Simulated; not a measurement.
# Effect of tensor shear ε_xz = +2.00 % on Ga2O3

Take Ga$_{2}$O$_{3}$ in the corundum structure (space group R-3c, No. 167; a = 5.058 Å, c = 13.623 Å (hexagonal axes)) as the base. Axes: x lies along a and z along c of the hexagonal cell.

Perturbation: tensor shear ε_xz = +2.00 % (engineering shear γ = 0.0400); the atoms relax in the strained cell.

All numbers come from an electronic-structure code, PBE, PAW, cutoff 420 eV, no SOC. Settings: 8×8×8 k-points, 0.05 eV Fermi–Dirac smearing.

The volume per atom is still 10.06 Å³ and the space group changes from R-3c (No. 167) to P-1 (No. 2). The shortest interatomic distance drops by 0.018 Å, from 1.952 Å to 1.934 Å and the energy rises by 3.6 meV/atom. The pressure (mean of the normal stresses, compression positive) increases by 0.32 GPa, from 0.01 GPa to 0.33 GPa and the band gap hardly moves (2.40 eV against 2.41 eV). The gap character amounts to indirect, k = (0.125, -0.125, 0) in the run's primitive reciprocal basis → Γ and the smallest direct gap drops by 0.01 eV (2.63 eV → 2.62 eV). The electron mass stays 0.21 mₑ (at Γ) and the stress (xx, yy, zz, yz, xz, xy; compression positive) is (0.36, 0.24, 0.39, -0.04, -2.84, -0.68) GPa.

Final structure:

```xyz
10
Lattice="2.6197 1.4600 4.5916 -2.4380 1.4600 4.4904 0.0908 -2.9201 4.5410" Properties=species:S:1:pos:R:3 pbc="T T T"
Ga     0.1632    -0.0034     8.7730
Ga     0.0257     0.0024     1.9617
Ga     0.1093     0.0034     4.8501
Ga     0.2468    -0.0024    11.6613
O      0.8825     1.5938     5.6945
O     -1.6494    -0.1303     5.6444
O     -0.6100    -1.5938     7.9285
O     -0.8349     1.4558     7.9331
O      1.9218     0.1303     7.9787
O      1.1074    -1.4558     5.6899
```

Masses are band curvatures over ±0.01 Å⁻¹ around the edge. No phonon test of stability was made. k-point labels follow each cell's own Brillouin zone.
